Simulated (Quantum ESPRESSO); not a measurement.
A self-consistent single point of LiNbO3 (R3c, 10 atoms in the cell) with Quantum ESPRESSO

Level of theory: PBEsol, PseudoDojo standard norm-conserving (PBESOL) pseudopotentials (plane waves; Quantum ESPRESSO).

Input:

```fortran
&control
 calculation = 'scf'
 prefix = 'scf'
 outdir = './tmp/'
 pseudo_dir = './'
 tprnfor = .true.
 tstress = .true.
/
&system
 ibrav = 5
 A = 5.635318680
 cosAB = 0.54884678157
 nat = 10
 ntyp = 3
 ecutwfc = 85
 occupations = 'smearing'
 smearing = 'methfessel-paxton'
 degauss = 0.0036749
/
&electrons
 conv_thr = 1e-10
 mixing_beta = 0.7
/
ATOMIC_SPECIES
Li     6.9400  Li.upf
Nb    92.9064  Nb.upf
O     15.9990  O.upf
ATOMIC_POSITIONS angstrom
Li    0.000000000    0.000000000    4.064320800
Li    0.000000000    0.000000000   11.132704800
Nb    0.000000000    0.000000000    0.180950630
Nb    0.000000000    0.000000000    7.249334630
O     1.027236596   -1.278248851    5.890272877
O     0.593377679    1.528737414    5.890272877
O    -1.620614276   -0.250488562    5.890272877
O     1.649252711    0.267022971    8.246400877
O    -1.055875032    1.294783260    8.246400877
O    -0.593377679   -1.561806231    8.246400877
K_POINTS automatic
4 4 4  0 0 0
```

Log, with long lists cut:

```
     G-vector sticks info
     --------------------
     sticks:   dense  smooth     PW     G-vecs:    dense   smooth      PW
     Sum        2567    2567    719                83585    83585   12483

     bravais-lattice index     =            5
     lattice parameter (alat)  =      10.6492  a.u.
     unit-cell volume          =     789.1274 (a.u.)^3
     number of atoms/cell      =           10
     number of atomic types    =            3
     number of electrons       =        68.00
     number of Kohn-Sham states=           41
     kinetic-energy cutoff     =      85.0000  Ry
     charge density cutoff     =     340.0000  Ry
     scf convergence threshold =      1.0E-10
     mixing beta               =       0.7000
     number of iterations used =            8  plain     mixing
     Exchange-correlation= PBESOL
                           (   1   4  10   8   0   0   0)

     crystal axes: (cart. coord. in units of alat)
               a(1) = (   0.474949  -0.274212   0.836200 )
               a(2) = (   0.000000   0.548424   0.836200 )
               a(3) = (  -0.474949  -0.274212   0.836200 )

     reciprocal axes: (cart. coord. in units 2 pi/alat)
               b(1) = (  1.052744 -0.607802  0.398629 )
               b(2) = (  0.000000  1.215605  0.398629 )
               b(3) = ( -1.052744 -0.607802  0.398629 )

     ./Li.upf
     Pseudo is Norm-conserving, Zval =  3.0
     Using radial grid of 1944 points,  4 beta functions with:

     ./Nb.upf
     Pseudo is Norm-conserving + core correction, Zval = 13.0
     Using radial grid of 1660 points,  6 beta functions with:

     ./O.upf
     Pseudo is Norm-conserving + core correction, Zval =  6.0
     Using radial grid of  936 points,  5 beta functions with:

     atomic species   valence    mass     pseudopotential
     Li                3.00     6.94000     Li( 1.00)
     Nb               13.00    92.90640     Nb( 1.00)
     O                 6.00    15.99900     O ( 1.00)

      6 Sym. Ops. (no inversion) found ( 3 have fractional translation)

   Cartesian axes

     site n.     atom                  positions (alat units)
         1        Li     tau(   1) = (   0.0000000   0.0000000   0.7212229  )
         2        Li     tau(   2) = (   0.0000000   0.0000000   1.9755236  )
         3        Nb     tau(   3) = (   0.0000000   0.0000000   0.0321101  )
         4        Nb     tau(   4) = (   0.0000000   0.0000000   1.2864108  )
         5        O      tau(   5) = (   0.1822854  -0.2268281   1.0452422  )
         6        O      tau(   6) = (   0.1052962   0.2712779   1.0452422  )
         7        O      tau(   7) = (  -0.2875817  -0.0444498   1.0452422  )
         8        O      tau(   8) = (   0.2926636   0.0473838   1.4633424  )
         9        O      tau(   9) = (  -0.1873674   0.2297622   1.4633424  )
        10        O      tau(  10) = (  -0.1052962  -0.2771460   1.4633424  )

     number of k points=    13  Methfessel-Paxton smearing, width (Ry)=  0.0037
                       cart. coord. in units 2pi/alat
        k(    1) = (   0.0000000   0.0000000   0.0000000), wk =   0.0312500
        k(    2) = (  -0.2631861  -0.1519506   0.0996571), wk =   0.1875000
        k(    3) = (   0.5263722   0.3039012  -0.1993143), wk =   0.0937500
   [... 10 lines left out ...]

     Dense  grid:    83585 G-vectors     FFT dimensions: (  64,  64,  64)

     Initial potential from superposition of free atoms

     starting charge      67.9863, renormalised to      68.0000

     Self-consistent Calculation

     iteration #  1     ecut=    85.00 Ry     beta= 0.70
     Davidson diagonalization with overlap
     ethr =  1.00E-02,  avg # of iterations =  2.2

     total energy              =    -473.86770968 Ry
     estimated scf accuracy    <       4.74296140 Ry

     iteration #  2     ecut=    85.00 Ry     beta= 0.70
     Davidson diagonalization with overlap
     ethr =  6.97E-03,  avg # of iterations =  5.9

     total energy              =    -471.11951788 Ry
     estimated scf accuracy    <      27.55056608 Ry

     iteration #  3     ecut=    85.00 Ry     beta= 0.70
     Davidson diagonalization with overlap
     ethr =  6.97E-03,  avg # of iterations =  3.9

     total energy              =    -476.42443827 Ry
     estimated scf accuracy    <       0.57636599 Ry

   [... 9 blocks of this kind left out ...]

     iteration # 13     ecut=    85.00 Ry     beta= 0.70
     Davidson diagonalization with overlap
     ethr =  6.98E-13,  avg # of iterations =  5.1

     total energy              =    -476.35762459 Ry
     estimated scf accuracy    <          3.8E-10 Ry

     iteration # 14     ecut=    85.00 Ry     beta= 0.70
     Davidson diagonalization with overlap
     ethr =  5.65E-13,  avg # of iterations =  2.8

     End of self-consistent calculation

          k = 0.0000 0.0000 0.0000 ( 10503 PWs)   bands (ev):

   -48.3139 -48.3043 -36.3531 -36.3516 -24.5357 -24.5357 -24.4944 -24.4162
   -24.4162 -24.3587 -10.5313  -9.9583  -9.9583  -9.0915  -9.0164  -9.0164
     1.6546   1.6546   2.0295   2.1251   2.1251   2.6868   4.0175   4.0175
     4.2300   5.0160   5.3925   5.3925   5.4733   5.6466   5.6466   5.7457
     6.1138   6.1138   8.8790   8.8790   9.1958  10.7098  10.7098  11.2516
    12.5123

          k =-0.2632-0.1520 0.0997 ( 10445 PWs)   bands (ev):

   -48.3125 -48.3057 -36.3529 -36.3519 -24.5200 -24.5188 -24.4745 -24.4353
   -24.4343 -24.3786 -10.3289  -9.8425  -9.8367  -9.2836  -9.1913  -9.1716
     1.8468   1.9419   2.3611   2.4311   2.4830   2.9045   3.5686   3.7218
     3.7225   4.7086   4.7459   5.0341   5.4097   5.6401   5.7175   5.8286
     6.0000   6.0656   9.1865   9.2358   9.5415  10.7260  10.8360  10.9308
    12.9771

   [... 11 blocks of this kind left out ...]

     the Fermi energy is     6.6866 ev

!    total energy              =    -476.35762459 Ry
     estimated scf accuracy    <          4.3E-12 Ry
     smearing contrib. (-TS)   =       0.00000000 Ry
     internal energy E=F+TS    =    -476.35762459 Ry

     The total energy is F=E-TS. E is the sum of the following terms:
     one-electron contribution =    -164.64427118 Ry
     hartree contribution      =     111.76582363 Ry
     xc contribution           =    -107.48366916 Ry
     ewald contribution        =    -315.99550788 Ry

     convergence has been achieved in  14 iterations

     Forces acting on atoms (cartesian axes, Ry/au):

     atom    1 type  1   force =     0.00000000    0.00000000    0.00310972
     atom    2 type  1   force =     0.00000000    0.00000000    0.00310972
     atom    3 type  2   force =    -0.00000000    0.00000000    0.03091744
     atom    4 type  2   force =     0.00000000    0.00000000    0.03091744
     atom    5 type  3   force =     0.01602567    0.00586437   -0.01134239
     atom    6 type  3   force =    -0.01309153    0.01094646   -0.01134239
     atom    7 type  3   force =    -0.00293414   -0.01681083   -0.01134239
     atom    8 type  3   force =    -0.01602567    0.00586437   -0.01134239
     atom    9 type  3   force =     0.00293414   -0.01681083   -0.01134239
     atom   10 type  3   force =     0.01309153    0.01094646   -0.01134239

     Total force =     0.066711     Total SCF correction =     0.000001

          total   stress  (Ry/bohr**3)                   (kbar)     P=     -143.68
  -0.00100634   0.00000000   0.00000000         -148.04        0.00        0.00
   0.00000000  -0.00100634  -0.00000000            0.00     -148.04       -0.00
  -0.00000000  -0.00000000  -0.00091750           -0.00       -0.00     -134.97

   JOB DONE.
```

The run converged in 14 iterations.

The starting cell was generated: these elements placed on a structure prototype, without a prior relaxation; it need not be a known phase or ordering of this composition. Its lattice was rescaled by a random factor within 2.5 % of one. With a pressure of about -14 GPa the cell is away from its equilibrium volume at this level.

Cost on one core of a shared machine: roughly 3 min.
